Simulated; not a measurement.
A 63-atom cell of Bi on the Sr site + O vacancy in rock-salt SrO, charge 0, off equilibrium (a step of a relaxation). Method: PBE, PAW (plane waves to 420 eV). 2×2×2 shifted k-points, spin-polarised from a moment of 1 μB. The relaxation began from host sites, with small random moves.

```
63
Lattice="10.390 0.000 0.000 0.000 10.390 0.000 0.000 0.000 10.390" Properties=species:S:1:pos:R:3 pbc="T T T"
Bi    -0.013     0.004     0.131
Sr    -0.008     2.670     2.599
Sr     2.669    -0.005     2.596
Sr     2.588     2.586     0.006
O     -0.005     2.603     0.017
O      2.614    -0.009     0.023
O      2.594     2.599     2.598
Sr    -0.002    -0.001     5.181
Sr    -0.001     2.538     7.800
Sr     2.542    -0.004     7.800
Sr     2.588     2.587     5.201
O      0.013    -0.014     7.471
O     -0.002     2.625     5.178
O      2.633    -0.003     5.183
O      2.593     2.592     7.810
Sr    -0.002     5.192    -0.017
Sr    -0.001     7.724     2.595
Sr     2.608     5.194     2.605
Sr     2.589     7.798     0.005
O     -0.001     5.199     2.585
O      0.008     7.754     0.001
O      2.592     5.189     0.011
O      2.594     7.797     2.597
Sr     0.000     5.194     5.228
Sr     0.003     7.845     7.797
Sr     2.590     5.191     7.799
Sr     2.591     7.801     5.202
O      0.002     5.186     7.809
O      0.002     7.761     5.172
O      2.602     5.192     5.199
O      2.598     7.791     7.806
Sr     5.194    -0.002    -0.017
Sr     5.190     2.612     2.607
Sr     7.724     0.005     2.596
Sr     7.791     2.592     0.008
O      5.199     0.002     2.587
O      5.191     2.592     0.012
O      7.770     0.008     0.001
O      7.794     2.599     2.604
Sr     5.198    -0.001     5.228
Sr     5.194     2.587     7.799
Sr     7.846     0.001     7.796
Sr     7.796     2.594     5.204
O      5.200    -0.003     7.810
O      5.193     2.600     5.200
O      7.771    -0.001     5.170
O      7.795     2.594     7.805
Sr     5.195     5.195    -0.007
Sr     5.198     7.782     2.603
Sr     7.777     5.199     2.605
Sr     7.806     7.804     0.004
O      5.194     5.199     2.602
O      5.200     7.797     0.009
O      7.796     5.195     0.011
O      7.801     7.801     2.596
Sr     5.195     5.195     5.213
Sr     5.197     7.800     7.799
Sr     7.802     5.194     7.800
Sr     7.800     7.799     5.203
O      5.196     5.193     7.802
O      5.198     7.789     5.199
O      7.790     5.198     5.202
O      7.799     7.796     7.807
```

Question: Which atoms (counted from 1) feel the largest forces, and how much energy is released by the end of this relaxation?

Answer: 
```csv
atom,Fx,Fy,Fz,size (eV/Å)
O12,-0.06,0.01,-0.41,0.41
Bi1,-0.04,-0.05,0.37,0.38
```
Relaxation lowers the energy by 0.42 eV.
